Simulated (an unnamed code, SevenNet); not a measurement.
For WCl6 (R-3, No. 148), the machine-learned potential SevenNet-0 (trained on PBE and PBE+U data) gives:

lattice constant a: 6.736 Å
c axis length: 17.578 Å

Task: What does r²SCAN (unnamed code, PAW) give for the same quantities?

Result: 
- lattice constant a: 6.253 Å (falls by 7.2 %)
- lattice parameter c: 17.120 Å (drops by 2.6 %)

Changes are worked out from the printed values.

Unless a cell is named, each level is at its own relaxed cell (SevenNet-0 32.89, r²SCAN 27.61 Å³/atom).

Levels without +SOC leave out spin–orbit coupling, which shifts energies and cells of such heavy elements.

Caveats: the cell moved over 20 % in volume from its start (SevenNet-0). The unnamed code's density-functional and Hartree–Fock values are scalar-relativistic unless marked +SOC, with PAW data made under PBE.
